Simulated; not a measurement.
# What biaxial strain +0.83 %, plane normal [111], relaxed out of plane does to AlRu

Consider AlRu in the CsCl type structure (space group Pm-3m, No. 221; a = 3.005 Å; relaxed with 0.1 eV smearing). Axes: x, y, z lie along the cube axes.

Modification: biaxial strain +0.83 %, plane normal [111], relaxed out of plane (Cartesian); in-plane vectors clamped, the third vector and the atoms free.

All numbers come from PBE, no SOC. Settings: 19×19×19 k-points, 0.1 eV Fermi–Dirac smearing.

```json
[
 {"quantity": "volume per atom", "base": "13.57 Å³", "changed": "13.72 Å³", "shift": "+0.156 Å³"},
 {"quantity": "space group", "base": "Pm-3m (No. 221)", "changed": "R-3m (No. 166)", "shift": "–"},
 {"quantity": "shortest interatomic distance", "base": "2.602 Å", "changed": "2.589 Å", "shift": "-0.013 Å"},
 {"quantity": "energy relative to the base (free energy F)", "base": "0 meV/atom", "changed": "+2.4 meV/atom", "shift": "+2.4 meV/atom"},
 {"quantity": "pressure (mean of the normal stresses, compression positive)", "base": "0.0 GPa", "changed": "-2.2 GPa", "shift": "-2.2 GPa"},
 {"quantity": "band gap", "base": "zero", "changed": "zero", "shift": "–"},
 {"quantity": "out-of-plane strain", "base": "–", "changed": "-0.51 %", "shift": "–"},
 {"quantity": "ratio −ε⊥/ε∥", "base": "–", "changed": "0.61", "shift": "–"},
 {"quantity": "mean in-plane stress (compression positive)", "base": "–", "changed": "-3.3 GPa", "shift": "–"}
]
```

Stability against distortions was not tested. All final runs are without spin polarisation.
